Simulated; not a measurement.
The reference is Pt in the fcc (Cu type) structure (space group Fm-3m, No. 225).

```xyz
1
Lattice="0.0000 1.9851 1.9851 1.9851 0.0000 1.9851 1.9851 1.9851 0.0000" Properties=species:S:1:pos:R:3 pbc="T T T"
Pt     0.0000     0.0000     0.0000
```

Levels (PAW): PBE (420 eV, without spin-orbit coupling); PBE+SOC (420 eV, spin-orbit coupling included).

The geometry is relaxed with PBE.

```
Item            Value
------------  -------
PBE pressure  0.0 GPa
```

Q: How does going to PBE+SOC change the pressure?

A: The pressure goes from zero to 0.4 GPa.

Single points use the geometry relaxed with PBE. The spin-orbit shifts are approximate. Whether these cells are dynamically stable was not tested. The runs without spin-orbit coupling are not spin-polarised.
